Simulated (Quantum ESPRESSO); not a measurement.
Quantum ESPRESSO run on BaZrO3 (Pm-3m, 5 atoms in the cell): self-consistent single point.

Level of theory: PBE, GBRV 1.5 ultrasoft (PBE) pseudopotentials (plane waves; Quantum ESPRESSO).

The change in words: lattice scaled by 1.03; ecutwfc: 40 Ry → 24 Ry; ecutrho: 320 Ry → 192 Ry. Reference geometry:
```xyz
5
Lattice="4.1463 0.0000 0.0000 0.0000 4.1463 0.0000 0.0000 0.0000 4.1463" Properties=species:S:1:pos:R:3 pbc="T T T"
Ba     0.0000     0.0000     0.0000
Zr     2.0731     2.0731     2.0731
O      2.0731     0.0000     2.0731
O      0.0000     2.0731     2.0731
O      2.0731     2.0731     0.0000
```

Reference input (self-consistent single point, DFT, PBE, plane waves, GBRV 1.5 ultrasoft (PBE) pseudopotentials): ecutwfc = 40 Ry; ecutrho = 320 Ry; occupations = fixed; potentials = {Ba: ba_pbe_v1.uspp.F.UPF, Zr: zr_pbe_v1.uspp.F.UPF, O: o_pbe_v1.2.uspp.F.UPF}; K_POINTS = automatic 8 8 8 0 0 0; nbnd = 22; conv_thr = 1e-11 Ry. This run's input differs from it in these lines:

```diff
@@ -12,4 +12,4 @@
   ntyp = 3,
-  ecutwfc = 40,
-  ecutrho = 320,
+  ecutwfc = 24,
+  ecutrho = 192,
   occupations = 'fixed',
@@ -33,5 +33,5 @@
 CELL_PARAMETERS angstrom
-   4.1462550000     0.0000000000     0.0000000000
-   0.0000000000     4.1462550000     0.0000000000
-   0.0000000000     0.0000000000     4.1462550000
+   4.2706430000     0.0000000000     0.0000000000
+   0.0000000000     4.2706430000     0.0000000000
+   0.0000000000     0.0000000000     4.2706430000
```

Log, with long lists cut:

```
     Self-consistent Calculation

     iteration #  1     ecut=    24.00 Ry     beta= 0.70

     negative rho (up, down):  1.611E-01 0.000E+00

     total energy              =    -266.17581867 Ry
     estimated scf accuracy    <       1.40192417 Ry

     iteration #  2     ecut=    24.00 Ry     beta= 0.70

     negative rho (up, down):  1.599E-01 0.000E+00

     total energy              =    -266.06562908 Ry
     estimated scf accuracy    <       4.13250663 Ry

     iteration #  3     ecut=    24.00 Ry     beta= 0.70

     negative rho (up, down):  1.603E-01 0.000E+00

     total energy              =    -266.88195461 Ry
     estimated scf accuracy    <       0.03478103 Ry

   [... 9 blocks of this kind left out ...]

     iteration # 13     ecut=    24.00 Ry     beta= 0.70

     negative rho (up, down):  1.620E-01 0.000E+00

     total energy              =    -266.88827546 Ry
     estimated scf accuracy    <          3.0E-11 Ry

     iteration # 14     ecut=    24.00 Ry     beta= 0.70

     negative rho (up, down):  1.620E-01 0.000E+00
     End of self-consistent calculation

     highest occupied, lowest unoccupied level (ev):     9.1866   12.3284

!    total energy              =    -266.88827546 Ry
     estimated scf accuracy    <          5.5E-13 Ry

     convergence has been achieved in  14 iterations

     negative rho (up, down):  1.620E-01 0.000E+00

     Forces acting on atoms (cartesian axes, Ry/au):

     atom    1 type  1   force =     0.00000000    0.00000000    0.00000000
   [... zero for the other atoms too ...]

     Total force =     0.000000     Total SCF correction =     0.000000

     negative rho (up, down):  1.620E-01 0.000E+00
          total   stress  (Ry/bohr**3)                   (kbar)     P=     -325.40
  -0.00221201   0.00000000   0.00000000         -325.40        0.00        0.00
   0.00000000  -0.00221201   0.00000000            0.00     -325.40        0.00
   0.00000000   0.00000000  -0.00221201            0.00        0.00     -325.40

   JOB DONE.
```

The run converged in 14 iterations. Against the reference run the free energy rises by 550 meV/atom, the pressure goes from 10.44 to -32.54 GPa and the gap on the mesh goes from 3.308 to 3.142 eV. A cutoff of 24 Ry is too low for these potentials: the rise in energy and most of the negative pressure (Pulay stress) come from the smaller basis, not from the stretched lattice.

The starting cell comes from a database of computed structures (which also holds hypothetical and non-ambient phases and stackings), without a prior relaxation at this level. Its lattice was rescaled by a random factor within 2.5 % of one. For this run, on top of that: lattice scaled by 1.03.

Cost on one core of a shared machine: roughly 30 s.
